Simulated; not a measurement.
Consider this model of amorphous Si28O28. The frame is taken from the quench, at a set temperature of 300 K (mean kinetic temperature of the stretch 356 K), run with the CHGNet potential and a short-range wall. O atoms were pushed apart under 1.9 Å during the dynamics, to hinder bonds among them. The volume is set by the preparation, not predicted. It is a model cell: composition and starting density were chosen by hand, and all elements were melted together. Formal charges leave 56 electrons over. Levels lie close to the Fermi energy in this frame, and no moments were tried. The stretch lasted under a few ps.

```
OSi
1.0
    9.84200     0.00000     0.00000
    0.00000     9.84200     0.00000
    0.00000     0.00000     9.84200
Si O
28 28
Direct
  0.97289   0.14236   0.90265
  0.14283   0.51757   0.03292
  0.83926   0.54962   0.95745
  0.21027   0.13220   0.08448
  0.88772   0.76394   0.85026
  0.80139   0.97909   0.94021
  0.68017   0.04033   0.23706
  0.92237   0.48104   0.42900
  0.41070   0.37941   0.99427
  0.30164   0.52715   0.73615
  0.11712   0.75569   0.85483
  0.35439   0.35819   0.59464
  0.35738   0.66780   0.42402
  0.86832   0.97323   0.49974
  0.61447   0.98017   0.71765
  0.61261   0.33727   0.30369
  0.07480   0.74262   0.49073
  0.55887   0.67060   0.66524
  0.06145   0.10319   0.59409
  0.36049   0.98234   0.57691
  0.38533   0.36608   0.36389
  0.38799   0.94688   0.28403
  0.57387   0.30777   0.53657
  0.78109   0.39342   0.63185
  0.73950   0.52304   0.27086
  0.77438   0.60308   0.71395
  0.71291   0.36289   0.85307
  0.00018   0.25876   0.31751
  0.34424   0.52584   0.32382
  0.74977   0.98430   0.62423
  0.48510   0.06323   0.64935
  0.33279   0.23172   0.02800
  0.15793   0.67873   0.00176
  0.63859   0.19898   0.20769
  0.64928   0.02630   0.87171
  0.01227   0.16815   0.73691
  0.55327   0.92783   0.24210
  0.77706   0.98679   0.10535
  0.50390   0.66862   0.50873
  0.91840   0.81012   0.49432
  0.54341   0.35036   0.89263
  0.29266   0.01409   0.16478
  0.34365   0.78761   0.30940
  0.17669   0.65802   0.72929
  0.21453   0.03123   0.63455
  0.77346   0.58855   0.10523
  0.26833   0.46309   0.90088
  0.78006   0.02396   0.36955
  0.10883   0.06226   0.96867
  0.56982   0.82479   0.72516
  0.99720   0.46396   0.99593
  0.04965   0.57659   0.48223
  0.12019   0.22686   0.19307
  0.08271   0.20395   0.46022
  0.37221   0.03172   0.41672
  0.43559   0.61973   0.76680
```

Calculation: PBE, scalar-relativistic without spin-orbit coupling (plane waves to 420 eV, PAW). Sampling: the zone centre alone; Fermi-Dirac width 0.02 eV; no spin polarisation. One k-point is coarse where levels lie close to the Fermi energy, as here: forces can move by some tenths of an eV/Å on a denser mesh.

Question: What static pressure (without the ions' kinetic part) does the frame have on this sampling and cutoff?

Answer: 0.17 GPa

Question: Which atoms bear the largest forces, and how large is the r.m.s. force component?

Answer: Si22 (3.64 eV/Å along [0.21, -0.57, -0.79]), O51 (3.32 eV/Å along [-0.93, -0.05, -0.36]), Si10 (3.29 eV/Å along [-0.45, 0.83, 0.34]), Si2 (3.14 eV/Å along [0.94, -0.11, 0.32]), Si24 (2.59 eV/Å along [0.10, -0.45, -0.89]), Si25 (2.40 eV/Å along [0.31, 0.79, -0.53]), Si14 (2.35 eV/Å along [-0.25, -0.10, 0.96]), O55 (2.25 eV/Å along [-0.12, 0.67, 0.73]). The r.m.s. component is 0.95 eV/Å.
